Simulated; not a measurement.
Consider a 16-atom cell of Ga(As,N,Bi) started in the zinc blende structure, site fractions As 0.375, N 0.375, Bi 0.250, short-range order -0.14 among the nearest mixed sites (0 is random, a negative value favours unlike neighbours), space group Cm at the end, its cell sheared by up to 3° against the end member's. Its start:

```
CELL_PARAMETERS angstrom
      0.02755     5.69069     5.29091
      5.31846     0.00000     5.31846
      5.40611     5.80483    -0.08766
ATOMIC_POSITIONS crystal
  Ga 0.97117 0.00297 0.02288
  Ga 0.01906 0.95852 0.49906
  Ga 0.97136 0.53018 0.96828
  Ga 0.01906 0.52336 0.49906
  Ga 0.56092 0.93636 0.06096
  Ga 0.51852 0.02677 0.42795
  Ga 0.56092 0.44176 0.06096
  Ga 0.41474 0.57411 0.43704
  As 0.14513 0.13198 0.10956
  As 0.12124 0.12582 0.62711
  As 0.14513 0.61333 0.10956
  N  0.10099 0.64479 0.60944
  N  0.64783 0.11031 0.13155
  Bi 0.58863 0.15402 0.65527
  N  0.62667 0.62365 0.12603
  Bi 0.58863 0.60207 0.65527
```

Levels used, each named beside its values: PBE (plane waves to 420 eV, PAW); HSE06 (plane waves to 420 eV, PAW). Geometries and values that name no level are of the first. Spin–orbit coupling is left out; with elements this heavy it can move edges by tenths of an eV. Its k-point mesh 4×4×4, Fermi–Dirac width 0.01 eV. HSE06 ran on meshes of its own (3×3×3); its edges and gaps are taken over the mesh and over extra points off it, mostly where PBE has its edges.

Predict the alloy's volume, bond lengths and gap.


```
Item                                                                                                                                                                                                                                  Value
---------------------------------------------------------  --------------------------------------------------------------------------------------------------------------------------------------------------------------------------------
volume per atom                                                                                                                                                                                                                    21.67 Å³
As–Ga bonds (within 1.22 times the sum of covalent radii)                                                                                                                                      2.503 Å on average, from 2.406 to 2.680 (12)
Ga–N bonds (within 1.22 times the sum of covalent radii)                                                                                                                                       2.042 Å on average, from 1.894 to 2.173 (11)
Bi–Ga bonds (within 1.22 times the sum of covalent radii)                                                                                                                                       2.756 Å on average, from 2.685 to 2.823 (8)
check of the structure type                                not passed: over a tenth of the atoms count other neighbours than the ideal type within 1.2 times their shortest bond (scaled by covalent radii), so no mixing enthalpy is given
PBE gap over the mesh and listed points off it                                                                                                                                                                          closed or nearly so
HSE06 gap (3×3×3 mesh)                                                                                                                                                                                                               closed
```
